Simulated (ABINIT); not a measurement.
Worked example: band-structure calculation of ScBiO₃ (Pm-3m, 5 atoms in the cell) in ABINIT.

Method: LDA (PW92), norm-conserving pseudopotentials (PseudoDojo nc-sr-04 LDA standard) (plane waves; ABINIT 10.0.3).

The input file:

```
# ScBiO3, PseudoDojo nc-sr-04 LDA standard
pp_dirpath "./"
pseudos "Sc.upf, Bi.upf, O.upf"
acell 4.0757900000 4.0757900000 4.0757900000 Angstrom
rprim
         1.0000000000    0.0000000000    0.0000000000
         0.0000000000    1.0000000000    0.0000000000
         0.0000000000    0.0000000000    1.0000000000
natom 5
ntypat 3
znucl 21 83 8
typat 1 2 3 3 3
xcart
         0.0000000000    0.0000000000    0.0000000000
         2.0378950000    2.0378950000    2.0378950000
         2.0378950000    0.0000000000    0.0000000000
         0.0000000000    2.0378950000    0.0000000000
         0.0000000000    0.0000000000    2.0378950000
      Angstrom
ecut 84 Ry
occopt 7
tsmear 0.02 eV
nband 28
kptopt 1
ngkpt 5 5 5
nshiftk 1
shiftk 0 0 0
nstep 100
tolvrs1 1.0e-10
ndtset 2
prtden1 1
getden2 1
iscf2 -2
kptopt2 -5
ndivsm2 4
kptbounds2
       0.00000000  0.00000000  0.00000000  # G
       0.00000000  0.50000000  0.00000000  # X
       0.50000000  0.50000000  0.00000000  # M
       0.00000000  0.00000000  0.00000000  # G
       0.50000000  0.50000000  0.50000000  # R
       0.00000000  0.50000000  0.00000000  # X
nband2 32
nbdbuf2 2
tolwfr2 1.0e-12
prtwf 0
prtvol 1
enunit 2
```

Log, with long lists cut:

```
--- !BeginCycle
solver: {iscf: 7, nstep: 100, nline: 4, wfoptalg: 0, }
tolerances: {tolvrs: 1.00E-10, }
...

     iter   Etot(hartree)      deltaE(h)  residm     vres2
 ETOT  1  -179.02378146118    -1.790E+02 1.246E-01 3.777E+03
 ETOT  2  -177.91888752639     1.105E+00 6.347E-02 6.269E+03
 ETOT  3  -179.61369377984    -1.695E+00 2.354E-02 4.937E+02
 ETOT  4  -179.70572446707    -9.203E-02 1.832E-01 1.124E+01
 ETOT  5  -179.70515550842     5.690E-04 2.153E-02 1.480E+01
   [... 5 lines left out ...]
 ETOT 11  -179.70762247244    -7.387E-10 5.964E-04 2.139E-07
 ETOT 12  -179.70762247252    -8.029E-11 1.289E-04 4.123E-09
 ETOT 13  -179.70762247253    -5.429E-12 1.559E-04 4.327E-09
 ETOT 14  -179.70762247253    -7.475E-12 3.262E-05 6.500E-11
 At SCF step   14       vres2   =  6.50E-11 < tolvrs=  1.00E-10 =>converged.

 Cartesian components of stress tensor (hartree/bohr^3)
  sigma(1 1)=  3.58953488E-04  sigma(3 2)=  0.00000000E+00
  sigma(2 2)=  3.58953488E-04  sigma(3 1)=  0.00000000E+00
  sigma(3 3)=  3.58953488E-04  sigma(2 1)=  0.00000000E+00

 ----iterations are completed or convergence reached----

   [... lines left out ...]
 Fermi (or HOMO) energy (hartree) =   0.20250   Average Vxc (hartree)=  -0.43442
 Fermi (or HOMO) energy (eV) =   5.51025   Average Vxc (eV)= -11.82111
total_energy        : -1.79707622472533E+02
-Cartesian components of stress tensor (GPa)         [Pressure= -1.0561E+01 GPa]
 Unit cell volume ucvol=  4.5691141E+02 bohr^3
   [... lines left out ...]
  2.70E-13  3.15E-13  5.21E-13  5.17E-13  1.95E-13  6.81E-13  3.83E-13  1.55E-13
  8.72E-13  4.65E-13  5.93E-13  3.40E-13  9.31E-13  7.14E-13  5.33E-13  5.62E-13
  6.16E-13  6.16E-13  5.02E-13  3.88E-13  4.57E-13  2.75E-13  9.08E-13  6.58E-13
   [... 7 lines left out ...]

 scprqt:  WARNING -
  nstep=  100 was not enough non-SCF iterations to converge;
  maximum residual=  1.904E-12 exceeds tolwfr=  1.000E-12

 ----iterations are completed or convergence reached----

 reduced coordinates (array xred) for    5 atoms
       0.000000000000      0.000000000000      0.000000000000
       0.500000000000      0.500000000000      0.500000000000
       0.500000000000      0.000000000000      0.000000000000
       0.000000000000      0.500000000000      0.000000000000
       0.000000000000      0.000000000000      0.500000000000

 Calculation completed.
```

The run ended unconverged in one of its stages. 

The cell is the idealised cubic perovskite, taken from a database of computed structures without a prior relaxation at this level. Real BiScO₃ is a distorted perovskite of lower symmetry, so these bands are those of the undistorted parent structure.
